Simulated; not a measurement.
Base system: YN in the rock salt structure (space group Fm-3m, No. 225; a = 4.9058 Å). Axes: x, y, z lie along the cube axes.

All numbers come from PBE (plane waves to 420 eV, PAW, spin-orbit coupling left out).

Base values:

The valley order is X along ⟨100⟩ 0.21 eV and the pressure is 0.00 GPa.

Perturbation: the cell is stretched by 1.00 % along z with no lateral relaxation, atoms relaxed at fixed cell.

Task: How does this affect the valley order?

Result: The valley order (the lowest conduction-band minima on the path, energy above the VBM, named in the base's zone) goes from X along ⟨100⟩ 0.21 eV to X along [100] 0.21 eV; X along [001] 0.23 eV.

Task: Estimate the effect on the energy relative to the base.

Result: The energy grows by 1.4 meV/atom.

Task: Estimate the effect on the pressure.

Result: The pressure (mean of the normal stresses, compression positive) goes from zero to -1.52 GPa.

The levels and masses belong to the bands next to the band gap. The cells carry an imposed strain or load. Whether these cells are dynamically stable was not tested.

The program is an electronic-structure code.
